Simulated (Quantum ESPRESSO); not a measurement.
## Input and output of a self-consistent single point for AlN (P6_3mc, 12 atoms in the cell) (Quantum ESPRESSO)

Method: PBEsol, GBRV 1.5 ultrasoft (PBESOL) pseudopotentials (plane waves; Quantum ESPRESSO).

This input was run:

```fortran
&CONTROL
    calculation = 'scf'
    prefix = 'aln'
    outdir = './out'
    pseudo_dir = './'
    tprnfor = .true.
    tstress = .true.
/
&SYSTEM
    ibrav = 0
    celldm(1) = 5.8861725977
    nat = 12
    ntyp = 2
    ecutwfc = 40
    ecutrho = 200
    occupations = 'smearing'
    smearing = 'marzari-vanderbilt'
    degauss = 0.0073499
/
&ELECTRONS
    conv_thr = 1.0d-8
    mixing_beta = 0.4
/
ATOMIC_SPECIES
Al    26.9815  al_pbesol_v1.uspp.F.UPF
N     14.0070  n_pbesol_v1.2.uspp.F.UPF
ATOMIC_POSITIONS {crystal}
Al    0.0000000000    0.0000000000    0.0000000000
Al    0.0000000000    0.0000000000    0.5000000000
Al    0.6666666667    0.3333333333    0.8332500000
Al    0.3333333333    0.6666666667    0.3332500000
Al    0.6666666667    0.3333333333    0.1665000000
Al    0.3333333333    0.6666666667    0.6665000000
N     0.0000000000    0.0000000000    0.8746000000
N     0.0000000000    0.0000000000    0.3746000000
N     0.6666666667    0.3333333333    0.7078500000
N     0.3333333333    0.6666666667    0.2078500000
N     0.6666666667    0.3333333333    0.0415000000
N     0.3333333333    0.6666666667    0.5415000000
K_POINTS {automatic}
6 6 2  0 0 0
CELL_PARAMETERS {alat}
   1.0000000000     0.0000000000     0.0000000000
  -0.5000000000     0.8660254038     0.0000000000
   0.0000000000     0.0000000000     4.9069579593
```

The program printed (abridged):

```
     Message from routine setup:
     using ibrav=0 with symmetry is DISCOURAGED, use correct ibrav instead
     G-vector sticks info
     --------------------
     sticks:   dense  smooth     PW     G-vecs:    dense   smooth      PW
     Sum         475     379    121                41369    29643    5177

     bravais-lattice index     =            0
     lattice parameter (alat)  =       5.8862  a.u.
     unit-cell volume          =     866.6464 (a.u.)^3
     number of atoms/cell      =           12
     number of atomic types    =            2
     number of electrons       =        48.00
     number of Kohn-Sham states=           29
     kinetic-energy cutoff     =      40.0000  Ry
     charge density cutoff     =     200.0000  Ry
     scf convergence threshold =      1.0E-08
     mixing beta               =       0.4000
     number of iterations used =            8  plain     mixing
     Exchange-correlation= SLA  PW   PSX  PSC
                           (   1   4  10   8   0   0   0)

     crystal axes: (cart. coord. in units of alat)
               a(1) = (   1.000000   0.000000   0.000000 )
               a(2) = (  -0.500000   0.866025   0.000000 )
               a(3) = (   0.000000   0.000000   4.906958 )

     reciprocal axes: (cart. coord. in units 2 pi/alat)
               b(1) = (  1.000000  0.577350 -0.000000 )
               b(2) = (  0.000000  1.154701  0.000000 )
               b(3) = (  0.000000 -0.000000  0.203792 )

     ./al_pbesol_v1.uspp.F.UPF
     Pseudo is Ultrasoft + core correction, Zval =  3.0
     Using radial grid of  893 points,  3 beta functions with:
     Q(r) pseudized with  8 coefficients,  rinner =    0.900   0.900   0.900
                                                       0.900   0.900

     ./n_pbesol_v1.2.uspp.F.UPF
     Pseudo is Ultrasoft + core correction, Zval =  5.0
     Using radial grid of  729 points,  4 beta functions with:
     Q(r) pseudized with  8 coefficients,  rinner =    0.900   0.900   0.900

     atomic species   valence    mass     pseudopotential
     Al                3.00    26.98150     Al( 1.00)
     N                 5.00    14.00700     N ( 1.00)

     12 Sym. Ops. (no inversion) found ( 6 have fractional translation)

   Cartesian axes

     site n.     atom                  positions (alat units)
         1        Al     tau(   1) = (   0.0000000   0.0000000   0.0000000  )
         2        Al     tau(   2) = (   0.0000000   0.0000000   2.4534790  )
         3        Al     tau(   3) = (   0.5000000   0.2886751   4.0887227  )
         4        Al     tau(   4) = (  -0.0000000   0.5773503   1.6352437  )
         5        Al     tau(   5) = (   0.5000000   0.2886751   0.8170085  )
         6        Al     tau(   6) = (  -0.0000000   0.5773503   3.2704875  )
         7        N      tau(   7) = (   0.0000000   0.0000000   4.2916254  )
         8        N      tau(   8) = (   0.0000000   0.0000000   1.8381465  )
         9        N      tau(   9) = (   0.5000000   0.2886751   3.4733902  )
        10        N      tau(  10) = (  -0.0000000   0.5773503   1.0199112  )
        11        N      tau(  11) = (   0.5000000   0.2886751   0.2036388  )
        12        N      tau(  12) = (  -0.0000000   0.5773503   2.6571177  )

     number of k points=    14  Marzari-Vanderbilt smearing, width (Ry)=  0.0073
                       cart. coord. in units 2pi/alat
        k(    1) = (   0.0000000   0.0000000   0.0000000), wk =   0.0277778
        k(    2) = (   0.0000000   0.0000000  -0.1018961), wk =   0.0277778
        k(    3) = (   0.0000000   0.1924501   0.0000000), wk =   0.1666667
   [... 11 lines left out ...]

     Dense  grid:    41369 G-vectors     FFT dimensions: (  27,  27, 144)

     Smooth grid:    29643 G-vectors     FFT dimensions: (  24,  24, 120)

     Initial potential from superposition of free atoms

     starting charge      47.9858, renormalised to      48.0000

     Self-consistent Calculation

     iteration #  1     ecut=    40.00 Ry     beta= 0.40
     Davidson diagonalization with overlap
     ethr =  1.00E-02,  avg # of iterations =  2.5

     total energy              =    -161.06855549 Ry
     estimated scf accuracy    <       3.41520056 Ry

     iteration #  2     ecut=    40.00 Ry     beta= 0.40
     Davidson diagonalization with overlap
     ethr =  7.12E-03,  avg # of iterations =  2.0

     total energy              =    -161.81362943 Ry
     estimated scf accuracy    <       0.09588354 Ry

     iteration #  3     ecut=    40.00 Ry     beta= 0.40
     Davidson diagonalization with overlap
     ethr =  2.00E-04,  avg # of iterations =  5.3

     total energy              =    -161.80889659 Ry
     estimated scf accuracy    <       0.03462651 Ry

   [... 5 blocks of this kind left out ...]

     iteration #  9     ecut=    40.00 Ry     beta= 0.40
     Davidson diagonalization with overlap
     ethr =  6.31E-09,  avg # of iterations =  2.6

     total energy              =    -161.81230890 Ry
     estimated scf accuracy    <       0.00000011 Ry

     iteration # 10     ecut=    40.00 Ry     beta= 0.40
     Davidson diagonalization with overlap
     ethr =  2.34E-10,  avg # of iterations =  3.0

     End of self-consistent calculation

          k = 0.0000 0.0000 0.0000 (  3665 PWs)   bands (ev):

    -8.2780  -7.9239  -7.8446  -6.9370  -6.8748  -6.2437   0.7158   1.9819
     2.0654   4.6850   4.7627   6.0639   6.0639   6.1491   6.1491   6.2363
     6.2363   6.4319   6.4319   6.4990   6.4990   6.6045   6.6111   6.6111
    10.5169  11.8984  12.0358  13.1719  13.4229

          k = 0.0000 0.0000-0.1019 (  3670 PWs)   bands (ev):

    -8.1781  -8.1781  -7.4346  -7.4346  -6.4389  -6.4389   1.0755   1.0755
     3.3134   3.3134   5.9999   5.9999   6.0937   6.0937   6.0937   6.0937
     6.3284   6.3284   6.3284   6.3284   6.5735   6.5735   6.5735   6.5735
    11.0163  11.0163  12.7935  12.7935  13.4719

   [... 12 blocks of this kind left out ...]

     the Fermi energy is     9.0748 ev

!    total energy              =    -161.81230896 Ry
     estimated scf accuracy    <          1.7E-09 Ry
     smearing contrib. (-TS)   =      -0.00000000 Ry
     internal energy E=F+TS    =    -161.81230896 Ry

     The total energy is F=E-TS. E is the sum of the following terms:
     one-electron contribution =      -7.57908708 Ry
     hartree contribution      =      33.88256687 Ry
     xc contribution           =     -58.54382200 Ry
     ewald contribution        =    -129.57196675 Ry

     convergence has been achieved in  10 iterations

     Forces acting on atoms (cartesian axes, Ry/au):

     atom    1 type  1   force =     0.00000000   -0.00000000   -0.00600066
     atom    2 type  1   force =     0.00000000   -0.00000000   -0.00600066
     atom    3 type  1   force =    -0.00000000    0.00000000    0.00450694
     atom    4 type  1   force =     0.00000000   -0.00000000    0.00450694
     atom    5 type  1   force =    -0.00000000    0.00000000    0.00160962
     atom    6 type  1   force =     0.00000000    0.00000000    0.00160962
     atom    7 type  2   force =     0.00000000    0.00000000    0.00127219
     atom    8 type  2   force =     0.00000000    0.00000000    0.00127219
     atom    9 type  2   force =     0.00000000   -0.00000000    0.00144623
     atom   10 type  2   force =    -0.00000000   -0.00000000    0.00144623
     atom   11 type  2   force =    -0.00000000    0.00000000   -0.00283432
     atom   12 type  2   force =     0.00000000    0.00000000   -0.00283432

     Total force =     0.011887     Total SCF correction =     0.000043

          total   stress  (Ry/bohr**3)                   (kbar)     P=      -37.26
  -0.00020454  -0.00000000  -0.00000000          -30.09       -0.00       -0.00
  -0.00000000  -0.00020454   0.00000000           -0.00      -30.09        0.00
   0.00000000  -0.00000000  -0.00035082            0.00       -0.00      -51.61

   JOB DONE.
```

The run converged in 10 iterations.

The starting cell was generated: these elements placed on a structure prototype, without a prior relaxation; it need not be a known phase or ordering of this composition. Its lattice was rescaled by a random factor within 2.5 % of one. With a pressure of about -4 GPa the cell is away from its equilibrium volume at this level.

Cost on one core of a shared machine: roughly 50 s.
